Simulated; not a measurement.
Base system: Na in the hcp (Mg type) structure (space group P6_3/mmc, No. 194; a = 3.7181 Å, c = 6.0752 Å).

Method: PBEsol, spin-orbit coupling left out.

For the base:

The c/a ratio is 1.634 and the lattice parameter a is 3.718 Å.

Now apply this change: a hydrostatic pressure of 10 GPa.

Problem. How does this affect the c/a ratio and lattice parameter a?

Solution. The c/a ratio stays nearly the same (1.636 against 1.634, a difference too small to be resolved by these relaxations); the lattice parameter a falls by 0.575 Å to 3.143 Å.

Load acts through the strain it causes; cell and atoms are relaxed under it. Stability against distortions was not tested. Competing high-pressure phases were not computed. This is not the structure that Na has at room temperature and ambient pressure.
